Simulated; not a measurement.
# H on the 1x1 (111) surface of fcc Au (the real clean face reconstructs), one in a 2x2 cell, started at the site 'hollow Au-Au-Au over Au at depth 4.8 Å'

Computed with PBE (plane waves to 420 eV, PAW).

Slab: 17 atoms, 7.2 Å thick at the start under the adsorbate (thin: gaps and levels are the slab's own); k 6x6x1, smearing 0.1 eV, dipole-corrected; 8 atoms held, the rest relaxed; held to the start's symmetry, so lower structures may exist; no spin, no spin-orbit, no U, no dispersion correction. At the end it is bonded to 3 Au. In PBE it is, or lies within 0.03 eV of, the lowest of the starts that converged.

| Property | Value |
|---|---|
| adsorption energy against ½ H2(g) | 0.17 eV |
| work function of the top face | 5.07 eV |
| change of the work function | -0.052 eV |
| change of the step from the bottom to the top vacuum level, against the clean slab | -0.087 eV |
| energy released by relaxation | 0.062 eV |
| height of the binding atom over the mean of the host atoms within 0.3 Å of the top one | 0.750 Å |
| nearest host atoms of the binding atom | Au at 1.89 Å, Au at 1.89 Å, Au at 1.89 Å |
| largest move of a host atom | 0.09 Å |
| cost | roughly 6 core-minutes |

A negative adsorption energy means that the adsorbate is more stable on the surface than in its reference.
